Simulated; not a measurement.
# PbTiO3, response to strain

The reference is PbTiO3 in the cubic perovskite structure (space group Pm-3m, No. 221; a = 3.935 Å).

Strains are applied to the cell and any free atomic positions relax.

Level of theory: r2SCAN, PAW, cutoff 500 eV, scalar-relativistic without spin-orbit coupling.

Computed cases, in order: isotropic strain −1.05 %; isotropic strain −0.68 %; the unstrained base; isotropic strain +0.43 %; isotropic strain +1.20 %.

Q: Between which two neighbouring cases does the gap turn between direct and indirect?

A: Between isotropic strain −0.68 % (1.89 eV, direct at X) and the unstrained base (1.92 eV, indirect, X → Γ). The whole series: isotropic strain −1.05 %: 1.88 eV, direct at X; isotropic strain −0.68 %: 1.89 eV, direct at X; the unstrained base: 1.92 eV, indirect, X → Γ; isotropic strain +0.43 %: 1.93 eV, indirect, X → Γ; isotropic strain +1.20 %: 1.96 eV, indirect, X → Γ.

With Pb present, leaving out spin-orbit coupling can change the band edges. Whether these cells are dynamically stable was not tested. The final runs are not spin-polarised. Many cubic perovskites are stable only at high temperature; tilts and polar distortions were not tested. This is not the structure that PbTiO3 has at room temperature and ambient pressure.
